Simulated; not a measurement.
Start from TiC in the rock salt structure (space group Fm-3m, No. 225; a = 4.333 Å; relaxed with 0.1 eV smearing). Axes: x, y, z lie along the cube axes.

(Cell as relaxed with PBE.)

Levels (PAW, earlier PAW set): PBE (420 eV, without spin-orbit coupling); r2SCAN (500 eV, without spin-orbit coupling).

Each level relaxes its own structure.

| base | PBE | r2SCAN |
|---|---|---|
| volume per atom | 10.17 Å³ | 10.14 Å³ |
| lattice parameter a | 4.333 Å | 4.329 Å |
| band gap | zero | zero |

One thing is altered: tensile biaxial strain of 1.16 % in the plane normal to [111], as in epitaxy on a mismatched substrate; the out-of-plane cell vector and the atoms relax.

```tsv
quantity	PBE	r2SCAN
out-of-plane strain	-0.67 %	-0.62 %
pressure (mean of the normal stresses, compression positive)	-4.0 GPa	-4.3 GPa
```

PBE's out-of-plane strain lies 0.05 % below r2SCAN's; PBE's pressure lies 0.3 GPa above r2SCAN's. Neither level is exact; r2SCAN is the comparison here, not a measurement.

Whether these cells are dynamically stable was not tested. All final runs are without spin polarisation.
